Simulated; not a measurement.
A structure of Ge 2H with hex-E stacking, 9 layers (in a parent form that need not be the stable one) off equilibrium:

```yaml
crystal:
  lattice:
    - [4.05835, 0.00000, 0.00000]
    - [-2.02917, 3.51463, 0.00000]
    - [0.00000, 0.00000, 30.11649]
  atoms:
    - { symbol: Ge, position: [0.00000, 0.00000, 0.00000] }
    - { symbol: Ge, position: [0.00000, 0.00000, 0.08333] }
    - { symbol: Ge, position: [0.33333, 0.66667, 0.11111] }
    - { symbol: Ge, position: [0.33333, 0.66667, 0.19444] }
    - { symbol: Ge, position: [0.00000, 0.00000, 0.22222] }
    - { symbol: Ge, position: [0.00000, 0.00000, 0.30556] }
    - { symbol: Ge, position: [0.33333, 0.66667, 0.33333] }
    - { symbol: Ge, position: [0.33333, 0.66667, 0.41667] }
    - { symbol: Ge, position: [0.00000, 0.00000, 0.44444] }
    - { symbol: Ge, position: [0.00000, 0.00000, 0.52778] }
    - { symbol: Ge, position: [0.33333, 0.66667, 0.55556] }
    - { symbol: Ge, position: [0.33333, 0.66667, 0.63889] }
    - { symbol: Ge, position: [0.00000, 0.00000, 0.66667] }
    - { symbol: Ge, position: [0.00000, 0.00000, 0.75000] }
    - { symbol: Ge, position: [0.33333, 0.66667, 0.77778] }
    - { symbol: Ge, position: [0.33333, 0.66667, 0.86111] }
    - { symbol: Ge, position: [0.66667, 0.33333, 0.88889] }
    - { symbol: Ge, position: [0.66667, 0.33333, 0.97222] }
```

Level of theory: PBE (plane waves to 420 eV, PAW). No spin–orbit coupling. Its k-point mesh 12×12×2, Fermi–Dirac width 0.01 eV.

**Question.** What forces act on the atoms (eV/Å, in the order given), and what is the pressure?

**Answer.** 
```tsv
atom	Fx	Fy	Fz
Ge1	0.000	0.000	0.095
Ge2	0.000	0.000	-0.118
Ge3	0.000	0.000	-0.007
Ge4	0.000	0.000	-0.014
Ge5	0.000	0.000	0.041
Ge6	0.000	0.000	-0.041
Ge7	0.000	0.000	0.038
Ge8	0.000	0.000	-0.042
Ge9	0.000	0.000	0.042
Ge10	0.000	0.000	-0.038
Ge11	0.000	0.000	0.041
Ge12	0.000	0.000	-0.041
Ge13	0.000	0.000	0.014
Ge14	0.000	0.000	0.007
Ge15	0.000	0.000	0.118
Ge16	0.000	0.000	-0.095
Ge17	0.000	0.000	0.079
Ge18	0.000	0.000	-0.079
```

Pressure: 0.02 GPa.
